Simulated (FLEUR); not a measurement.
FLEUR run on Cr3Fe (Fm-3m, 4 atoms in the cell): self-consistent single point.

Level of theory: PBEsol, all-electron FLAPW (FLEUR), scalar-relativistic valence run with FLEUR.

```
CELL_PARAMETERS angstrom
      0.00000     2.85276     2.85276
      2.85276     0.00000     2.85276
      2.85276     2.85276     0.00000
ATOMIC_POSITIONS crystal
  Cr 0.75000 0.75000 0.75000
  Cr 0.25000 0.25000 0.25000
  Cr 0.50000 0.50000 0.50000
  Fe 0.00000 0.00000 0.00000
```
Moments meant for the start (each program seeds them in its own way; μB, in the order of the atoms Cr Cr Cr Fe): 3.0 3.0 0.0 4.0.

Reference input (self-consistent single point, DFT, LDA (Vosko-Wilk-Nusair), all-electron FLAPW (FLEUR), scalar-relativistic valence): Kmax = 3.6 1/bohr; GmaxXC = 10.8 1/bohr; xcFunctional = vwn; jspins = 2; l_soc = F; mode = gauss; fermiSmearingEnergy = 0.00499791 Htr; mesh (inpgen div1-3) = 8 8 8; inpgen gamma flag = true; Gmax = 10.8 1/bohr; numbands = 0; maxIterBroyd = 99. This run's input differs from it in these lines:

```diff
@@ -16,3 +16,3 @@
 &comp jspins=2 /
-&exco xctyp='vwn' /
+&exco xctyp='PBEs' /
 &kpt div1=8 div2=8 div3=8 gamma=t /
@@ -29,3 +29,3 @@
       <coreElectrons ctail="T" frcor="F" kcrel="0" coretail_lmax="0"/>
-      <xcFunctional name="vwn" relativisticCorrections="F"/>
+      <xcFunctional name="PBEs" relativisticCorrections="F"/>
       <magnetism jspins="2"/>
```

Output, abridged:

```
 Iteration:     1   Distance:      55.20751054 me/bohr^3
 Iteration:     2   Distance:      43.97350745 me/bohr^3
 Iteration:     3   Distance:      32.73328551 me/bohr^3
 Iteration:     4   Distance:      31.66673918 me/bohr^3
 Iteration:     5   Distance:      35.25781220 me/bohr^3
   [... 34 lines left out ...]
 Iteration:    40   Distance:       0.00030528 me/bohr^3
 Iteration:    41   Distance:       0.00007286 me/bohr^3
 Iteration:    42   Distance:       0.00001194 me/bohr^3
 Iteration:    43   Distance:       0.00000340 me/bohr^3
 Run finished successfully
 Stop message:
   Structural relaxation: Done

[file out, last iteration]
             iter=     44
[...]
          total density-effective poten   -7.0335571761E+03
          total charge density-energy d   -1.9785129519E+02
 Updated energy parameters for spin:           1
 Updated energy parameters for spin:           2
[...]
 fermi energy and band-weighting factors:

[...]
FERMIE:
          first approx. to ef    (T=0)  :   0.422112 htr   (energy of the highest occ. eigenvalue)
          number of occ. states  (T=0)  :       1683
          first approx. to seigv (T=0)  : -40.088879 htr
          sum of weights of occ. states :  58.035156
          sum of semicore charge        :   0.000000 e
          fermi energy=   0.42189 har   work function= -11.48031 ev
   [... lines left out ...]
          total moment                 =     2.05089
 Direct bandgap for spin            1 :    6.0845825754215488E-003  Htr
 Direct bandgap for spin            2 :    4.5638051011827052E-003  Htr
   [... lines left out ...]
          interst. charge =       3.093125
          mt charge=              6.288801    6.187243    8.167475
          total charge for spin  2=   27.974554
          interst. charge =       3.117359
          mt charge=              6.067085    6.206617    6.516409
          total charge  =   58.000000
               n    l     j    energy       weight
          atom type    1  (spin 1)
          0.00000000  electrons lost from core.
```

The run converged in 43 iterations. FLEUR gives forces in its relaxation mode, with a further iteration, so its stop message speaks of a relaxation. Against the reference run the size of the net moment goes from 0.48 to 0.51 μB/atom.

The starting cell comes from a database of computed structures (which also holds hypothetical and non-ambient phases and stackings), without a prior relaxation at this level. Both runs started from the moments above, none of them antiparallel; other orders of the Cr and Fe moments are possible in this cell and were not tried, so a lower state isn't ruled out. Values depend on the basis (sphere radii, cutoffs, local orbitals), which need not be converged. The log's line on a gap gives a spacing of levels on this mesh, which the program prints for metals too.

Cost on one core of a shared machine: roughly 3 min.
